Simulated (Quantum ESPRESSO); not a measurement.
# Sensitivity of a calculation on a (111) slab of KTaO3 (cut from a parent of space group no. 221; 20 atoms in the cell) to its settings

```
CELL_PARAMETERS angstrom
      5.59312     0.00000     0.00000
      2.79656     4.84378     0.00000
      0.00000     0.00000    22.07250
ATOMIC_POSITIONS crystal
  K  0.52007 0.52007 0.31714
  K  0.18674 0.18674 0.42163
  K  0.85341 0.85341 0.52612
  K  0.52007 0.52007 0.63062
  Ta 0.85341 0.85341 0.36938
  Ta 0.52007 0.52007 0.47387
  Ta 0.18674 0.18674 0.57837
  Ta 0.85341 0.85341 0.68286
  O  0.52007 0.02007 0.31714
  O  0.02007 0.02007 0.31714
  O  0.02007 0.52007 0.31714
  O  0.18674 0.68674 0.42163
  O  0.68674 0.68674 0.42163
  O  0.68674 0.18674 0.42163
  O  0.85341 0.35341 0.52612
  O  0.35341 0.35341 0.52612
  O  0.35341 0.85341 0.52612
  O  0.52007 0.02007 0.63062
  O  0.02007 0.02007 0.63062
  O  0.02007 0.52007 0.63062
```

Base run A: PBE, GBRV 1.5 ultrasoft (PBE) pseudopotentials (Quantum ESPRESSO), self-consistent single point.

Its settings: ecutwfc = 40 Ry; ecutrho = 320 Ry; occupations = smearing; smearing = methfessel-paxton; degauss = 0.0036749 Ry; potentials = {K: k_pbe_v1.4.uspp.F.UPF, Ta: ta_pbe_v1.uspp.F.UPF, O: o_pbe_v1.2.uspp.F.UPF}; K_POINTS = automatic 3 3 1 0 0 0; conv_thr = 1e-10 Ry; mixing_beta = 0.5.

The starting cell comes from a database of computed structures (which also holds hypothetical and non-ambient phases and stackings), without a prior relaxation at this level. The slab is cut from that crystal, and its faces are unrelaxed. Its lattice was rescaled in the plane by a random factor within 2.5 % of one. Spin-orbit coupling is off. Spin polarisation is off. The two faces of this cut differ, and no dipole correction was used. In the base run, forces exceed 1 eV/Å.

ΔF is the free energy per atom less that of run A. A dash stands where there is no value to compare (another energy zero or no entropy term, no result, no spin, no clean gap, or a mesh too coarse for one). Absolute energies have different zeros for different potentials, functionals, Hubbard and dispersion terms and are not compared across them.

Run A gave: largest force (eV/Å) 6.493; gap on the mesh (eV) 0.113; k-points 4. This gap is only the spacing of levels at the few k-points of a coarse mesh, with partly filled levels at its edge, and not a band gap of the slab: the shifted mesh of run B gives no clean gap.

Runs:
- B: K_POINTS: automatic 3 3 1 0 0 0 → automatic 3 3 1 1 0 0
- C: vdw_corr: default → grimme-d3; dftd3_version: default → 3; dftd3_threebody: default → false [PBE-D3(0)]
- D: conv_thr: 1e-10 Ry → 7.3e-08 Ry
- E: conv_thr: 1e-10 Ry → 1e-11 Ry
- F: occupations: smearing → tetrahedra_lin; smearing: methfessel-paxton → default; degauss: 0.0036749 Ry → default

Task: What does run F change against A?

Result: The free energy hardly moves (within 1 meV/atom), the largest force goes from 6.493 to 6.575 eV/Å and the gap on the mesh moves little (0.113 to 0.109 eV).

Task: What does run C change against A?

Result: The largest force goes from 6.493 to 6.551 eV/Å and the gap on the mesh stays at 0.113 eV.

```json
[
 {"run": "A", "ΔF (meV/atom)": "0.00", "largest force (eV/Å)": "6.493", "gap on the mesh (eV)": "0.113", "k-points": "4"},
 {"run": "B", "ΔF (meV/atom)": "10.1", "largest force (eV/Å)": "6.248", "gap on the mesh (eV)": "–", "k-points": "9"},
 {"run": "C", "ΔF (meV/atom)": "–", "largest force (eV/Å)": "6.551", "gap on the mesh (eV)": "0.113", "k-points": "4"},
 {"run": "D", "ΔF (meV/atom)": "0.00", "largest force (eV/Å)": "6.494", "gap on the mesh (eV)": "0.113", "k-points": "4"},
 {"run": "E", "ΔF (meV/atom)": "0.00", "largest force (eV/Å)": "6.493", "gap on the mesh (eV)": "0.113", "k-points": "4"},
 {"run": "F", "ΔF (meV/atom)": "0.05", "largest force (eV/Å)": "6.575", "gap on the mesh (eV)": "0.109", "k-points": "4"}
]
```
